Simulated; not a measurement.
ZnS (I-4m2), the program with PBE with spin-orbit coupling, rigid bands: Condition of this run: uniaxial stress along [001] of 3 GPa (compression positive) (the target of the relaxation). band gap 2.10 eV, N_c = 1.99e18 cm⁻³ and N_v = 1.09e19 cm⁻³ at 300 K, conductivity masses along y (a = (0.00, 2.74, 2.52) Å; b = (2.74, 0.00, 2.52) Å; c = (2.74, 2.74, 0.00) Å) of 0.190 mₑ (electrons) and 0.750 mₑ (holes). Take k_BT = 0.02585 eV.

**Question.** What thermal injection velocity √(2k_BT/πm) limits a ballistic channel along the direction named?

**Answer.** 1.23e7 cm/s for electrons and 6.21e6 cm/s for holes, a ratio of √(m_h/m_e) = 1.99, for dilute carriers.

**Question.** Find the intrinsic carrier density and the intrinsic Fermi level.

**Answer.** n_i = √(N_c N_v) exp(−E_g/2k_BT) = 4.66e18 × exp(−40.62) = 1.1e1 cm⁻³. The level lies (k_BT/2) ln(N_v/N_c) = 22 meV from mid-gap (positive towards the conduction band). Each 0.1 eV added to the gap lowers n_i by a factor of 6.9.

**Question.** A film of it is 3 nm thick, with its normal along the direction named. Estimate the confinement energies in an infinite well.

**Answer.** ħ²π²/(2m t²) = 0.376 eV·nm²/(m/mₑ × t²) gives 220 meV for electrons and 55.7 meV for holes, so the gap would widen to about 2.38 eV. Finite barriers and nonparabolic bands lower this, and with several valleys or bands the heaviest mass along the normal sets the lowest level, not this average.

Rigid, parabolic bands with the computed gap; masses take one relaxation time for all states. Geometry: cell and atoms relaxed with PBEsol.
